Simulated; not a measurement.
# A computed series for MoSi2: point defects

Base system: a 15-atom supercell of MoSi2 (space group I4/mmm, No. 139; a = 3.217 Å, c = 7.873 Å) at its relaxed geometry.

One neutral defect a cell, atoms relaxed at fixed cell.

Level of theory: PBE/PAW, no SOC.

Energy of each defect cell less the perfect cell (total energies of this code and these potentials, so they hold the added or removed atoms' own energy):

```csv
defect,ΔE (eV)
Mo on a Si site (antisite),-4316.69
Si on a Mo site (antisite),4325.35
```

**Question.** What does it cost to form these defects together, far apart, with no chemical potentials needed?

**Answer.** They make an antisite pair whose atoms add up to zero MoSi2 units, so E = (-4316.69) + (4325.35) = 8.7 eV.

The supercell is small and neutral, with no finite-size correction: defects see their images. No symmetry-breaking start was tried, so stability is untested.
